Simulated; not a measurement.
Cell and atoms of liquid or glassy (it is in mid-quench) In₉Ga₉Zn₉O₃₆Cu: The frame is taken from the quench, at a set temperature of 1667 K (mean kinetic temperature of the ramp that ends there 1912 K), run with the CHGNet potential and a short-range wall. O atoms were pushed apart under 1.9 Å during the dynamics, to hinder bonds among them. The volume is set by the preparation, not predicted. It is a model cell: composition and starting density were chosen by hand, and all elements were melted together. Levels lie close to the Fermi energy in this frame, and no moments were tried. The stretch lasted under a few ps.

```xyz
64
Lattice="9.3071 0.0000 0.0000 0.0000 9.3071 0.0000 0.0000 0.0000 9.3071" Properties=species:S:1:pos:R:3 pbc="T T T"
In     8.7209     7.0269     6.7059
In     8.3077     4.6933     0.4195
In     2.4632     0.0814     1.3147
In     4.3373     6.2663     2.7484
In     7.9573     4.4096     4.0398
In     7.7342     1.5943     2.4582
In     4.2771     4.9046     8.9346
In     9.0176     0.3177     8.7014
In     5.0849     9.0684     4.2627
Ga     2.2290     1.3024     6.6431
Ga     4.9243     1.5699     0.5323
Ga     8.3611     1.2603     5.3862
Ga     1.9798     8.1836     4.6298
Ga     1.5512     2.3080     3.7593
Ga     1.7256     2.8283     0.2707
Ga     4.7775     2.9035     3.6037
Ga     3.6816     8.3405     7.3324
Ga     4.6599     2.8864     6.2665
Zn     6.2281     6.0202     7.1343
Zn     1.7042     6.2959     9.1856
Zn     6.3132     9.0686     7.4085
Zn     1.0572     5.8937     3.1858
Zn     7.6050     7.2241     3.9909
Zn     6.2338     7.6899     0.4921
Zn     9.2758     7.9898     2.0549
Zn     2.4942     5.1935     6.1356
Zn     0.0036     3.8564     6.4979
O      1.8347     3.1250     6.8514
O      7.8703     3.5280     2.0174
O      3.9729     1.1273     6.8388
O      7.3026     7.2750     8.2350
O      1.0821     4.5872     0.5964
O      7.1329     4.3133     8.0519
O      5.9521     1.5488     8.1983
O      5.9267     7.6834     2.7916
O      3.5213     3.1433     0.5993
O      7.4521     6.1683     5.4687
O      1.2078     1.8773     1.8264
O      7.8325     2.9155     5.7262
O      7.4394     0.1861     4.2769
O      5.3855     1.8885     4.8959
O      5.0987     8.0590     6.1188
O      5.5857     4.8831     3.7862
O      7.6992     9.0192     1.0745
O      4.2862     9.0389     9.1908
O      3.1370     2.7199     4.4679
O      9.1051     2.4360     8.6655
O      3.0051     0.1604     3.7609
O      3.1557     6.6457     5.0129
O      5.3957     6.0153     0.8232
O      4.7260     4.3959     7.0027
O      8.1030     0.0738     6.8085
O      0.9751     1.1715     5.1084
O      1.6537     1.1715     8.7511
O      1.0258     8.1377     0.3705
O      0.4333     7.2297     4.6601
O      1.9050     8.6956     6.9324
O      8.4002     6.0441     2.1792
O      0.6482     5.8047     7.3595
O      0.5773     3.9813     4.0353
O      3.3244     6.5709     7.9489
O      5.5313     1.9123     2.1346
O      2.2171     7.2860     2.4378
Cu     7.5036     2.3892     7.9858
```

Calculation: PBE, scalar-relativistic without spin-orbit coupling (plane waves to 420 eV, PAW). Sampling: the zone centre alone; Fermi-Dirac width 0.1 eV; no spin polarisation, though the count of electrons is odd. One k-point is coarse where levels lie close to the Fermi energy, as here: forces can move by some tenths of an eV/Å on a denser mesh.

What static pressure (without the ions' kinetic part) does the frame have on this sampling and cutoff?

4.74 GPa

List the forces that the calculation returns.


```csv
atom,Fx,Fy,Fz
In1,0.93,4.33,-0.75
In2,-0.21,0.52,-0.33
In3,0.30,-0.94,-0.24
In4,0.24,0.09,1.07
In5,-3.71,0.75,-1.20
In6,-0.53,-2.37,-1.02
In7,-0.57,-0.77,0.07
In8,1.06,-0.96,0.93
In9,0.24,0.53,0.01
Ga10,-2.22,0.29,1.01
Ga11,-1.06,-0.31,-3.83
Ga12,1.30,-1.53,0.56
Ga13,1.34,-0.66,1.05
Ga14,-0.35,0.68,-1.37
Ga15,-1.57,1.03,-1.02
Ga16,-0.16,2.91,-2.29
Ga17,-0.49,-0.11,0.71
Ga18,-0.67,-4.91,-0.28
Zn19,-0.65,-1.35,-0.90
Zn20,-0.29,0.60,-0.87
Zn21,-1.04,0.05,-0.28
Zn22,-0.11,-1.20,-0.03
Zn23,-0.74,1.79,-2.38
Zn24,-0.14,0.68,1.65
Zn25,-0.99,-0.92,-1.09
Zn26,0.10,0.38,0.63
Zn27,1.66,0.30,1.61
O28,0.03,2.12,0.06
O29,-0.52,-0.73,1.46
O30,0.51,0.84,-0.23
O31,-0.87,0.23,-0.13
O32,0.94,0.47,0.21
O33,0.32,1.18,0.56
O34,-1.11,-0.30,1.15
O35,-0.57,0.90,1.19
O36,1.94,-0.34,-0.29
O37,-1.75,-2.35,-0.21
O38,0.12,-0.94,3.16
O39,-0.35,1.57,-0.50
O40,-0.28,-0.23,-2.31
O41,2.56,-0.94,0.90
O42,1.25,0.01,1.22
O43,-0.64,-2.78,-0.24
O44,0.74,1.39,0.43
O45,0.20,0.22,1.78
O46,1.03,1.92,-0.59
O47,0.29,1.63,0.60
O48,0.57,-0.21,-0.92
O49,-0.45,-0.49,-0.99
O50,-0.28,-0.27,0.89
O51,-0.16,2.70,0.01
O52,1.18,-0.63,0.18
O53,-1.60,-0.52,-0.35
O54,2.35,-0.65,-0.31
O55,-1.08,-0.60,-0.12
O56,-1.38,0.34,-0.67
O57,-0.21,0.05,-2.07
O58,0.98,1.29,1.25
O59,2.70,-3.76,0.88
O60,2.18,0.64,0.09
O61,-0.23,-1.04,0.88
O62,0.46,-0.24,1.76
O63,0.81,-0.77,0.01
Cu64,-1.36,1.41,-0.10
```
(forces in eV/Å)
